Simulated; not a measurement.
Terminations of the (111) surface of germanium, measured from the surface 'H on every dangling bond'. Atoms come from or go to: C: graphite, Cl: ½ Cl2(g), Ge: germanium, H: ½ H2(g), N: ½ N2(g), Si: silicon. ΔE is the energy of forming the row's surface from that one (negative: more stable at these reservoirs); the vacuum level's shift is aligned on the shared bottom. No zero-point or thermal terms. These are constructed structures in small cells; real faces may alloy, dewet or reconstruct in larger ones, and not all known structures of the face are among them. Slabs of 8 atomic layers, Fermi-Dirac smearing of 0.025 eV. Bottom of the slabs: built like the top, H on every dangling bond, free. Relaxed from the named starts with such symmetry as they have, on meshes of like density; energies extrapolated to zero smearing; spin only where a row says so; no spin-orbit coupling, no U. Brackets mark spin-polarised runs, whose order is one that fits the cell. A dash marks a value that is undefined for that row (no clear gap, or no work function of a gapped slab) or was not read reliably on its mesh.

Method: PBE (plane waves to 420 eV, PAW).

```json
[
 {"surface": "NH2 on every dangling bond", "atoms added per 1x1": "+1 H, +1 N", "ΔE per 1x1 (eV)": "?", "shift of the vacuum level (eV)": "-0.31", "work function (eV)": "–"},
 {"surface": "C on one of 1 atoms under the surface, H on every dangling bond", "atoms added per 1x1": "+1 C, -1 Ge", "ΔE per 1x1 (eV)": "3.15", "shift of the vacuum level (eV)": "0.55", "work function (eV)": "–"},
 {"surface": "Si on all atoms bonded under the surface atoms, no caps [spin, 0.6 μB a cell]", "atoms added per 1x1": "-1 Ge, -1 H, +1 Si", "ΔE per 1x1 (eV)": "?", "shift of the vacuum level (eV)": "0.02", "work function (eV)": "4.39"},
 {"surface": "C on one of 1 surface atoms, no caps [spin, 0.9 μB a cell]", "atoms added per 1x1": "+1 C, -1 Ge, -1 H", "ΔE per 1x1 (eV)": "?", "shift of the vacuum level (eV)": "0.59", "work function (eV)": "5.06"},
 {"surface": "C on one of 1 surface atoms, H on every dangling bond", "atoms added per 1x1": "+1 C, -1 Ge", "ΔE per 1x1 (eV)": "?", "shift of the vacuum level (eV)": "-0.49", "work function (eV)": "3.99"},
 {"surface": "Si on the surface atoms and those under them, Cl on every dangling bond", "atoms added per 1x1": "+1 Cl, -2 Ge, -1 H, +2 Si", "ΔE per 1x1 (eV)": "-1.54", "shift of the vacuum level (eV)": "1.04", "work function (eV)": "–"},
 {"surface": "Si on one of 1 atoms of the third shell, Cl on every dangling bond", "atoms added per 1x1": "+1 Cl, -1 Ge, -1 H, +1 Si", "ΔE per 1x1 (eV)": "-1.30", "shift of the vacuum level (eV)": "1.64", "work function (eV)": "–"},
 {"surface": "Si on one of 1 atoms of the third shell, H on every dangling bond", "atoms added per 1x1": "-1 Ge, +1 Si", "ΔE per 1x1 (eV)": "0.08", "shift of the vacuum level (eV)": "-0.01", "work function (eV)": "–"}
]
```

**Question.** Fill in the missing entries.

**Answer.** 
- NH2 on every dangling bond, ΔE per 1x1 (eV): -0.72
- Si on all atoms bonded under the surface atoms, no caps [spin, 0.6 μB a cell], ΔE per 1x1 (eV): 0.80
- C on one of 1 surface atoms, no caps [spin, 0.9 μB a cell], ΔE per 1x1 (eV): 4.27
- C on one of 1 surface atoms, H on every dangling bond, ΔE per 1x1 (eV): 2.43
